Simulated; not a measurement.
Zinc-blende InN (metastable phase): TO(Γ) frequency by level of theory

No measured value is used here.

| level (code) | value (cm⁻¹) | cell (Å³/atom) |
|---|---|---|
| LDA | 468 | 15.07 |
| PBE | 433 | 16.09 |
| revPBE | 423 | 16.38 |
| PBE-D3(BJ) | 448 | 15.75 |
| HSE06 | 466 | 15.44 |
| PBE0 | 466 | 15.46 |

LDA, PBE, revPBE, PBE-D3(BJ): the solid has no gap at this level, which affects its response. PBE-D3(BJ): the dispersion coefficients are held fixed in the derivatives. Values are at the level's own relaxed cell; HSE06 at a fixed cell, not relaxed at this level and not confirmed as the measured one. K meshes differ between the levels. The program's density-functional and Hartree–Fock values are scalar-relativistic unless marked +SOC, with PAW data made under PBE.

The program is a code for electronic structure.
